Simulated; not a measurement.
Base system: BeTe in the zinc blende structure (space group F-43m, No. 216; a = 5.5542 Å). Axes: x, y, z lie along the cube axes.

Structures relaxed with the program, LDA, PAW, cutoff 420 eV, without spin-orbit coupling.

Base:

Simulated powder pattern, Cu Kα1, λ = 1.54056 Å (kinematic, ideal powder, no thermal factors, no anomalous dispersion; the 8 strongest lines at most, above 2 %, up to 2θ = 90°):

| 2θ (°) | I/Imax (%) | hkl |
|---|---|---|
| 27.80 | 100 | (111) |
| 32.21 | 46 | (200) |
| 46.19 | 40 | (220) |
| 54.77 | 44 | (311) |
| 57.42 | 12 | (222) |
| 74.39 | 18 | (331) |
| 76.66 | 15 | (420) |
| 85.59 | 14 | (422) |

After one change:

Simulated powder pattern, Cu Kα1, λ = 1.54056 Å (kinematic, ideal powder, no thermal factors, no anomalous dispersion; the 8 strongest lines at most, above 2 %, up to 2θ = 90°):

```tsv
2θ (°)	I/Imax (%)
27.53	100
28.07	96
32.21	89
46.20	53
54.32	30
54.62	15
54.93	14
55.25	28
```

### Question
Which of these changes matches the shifts?
A. tensor shear ε_xy = +1.43 %
B. tensor shear ε_xy = +0.57 %
C. tensor shear ε_xy = +0.29 %
D. tensor shear ε_xy = +2.00 %

### Answer
A, tensor shear ε_xy = +1.43 %. Its volume per atom is 21.41 Å³ against 21.42 Å³, and its space group is Imm2 (No. 44).

The cells carry an imposed strain or load. Whether these cells are dynamically stable was not tested.
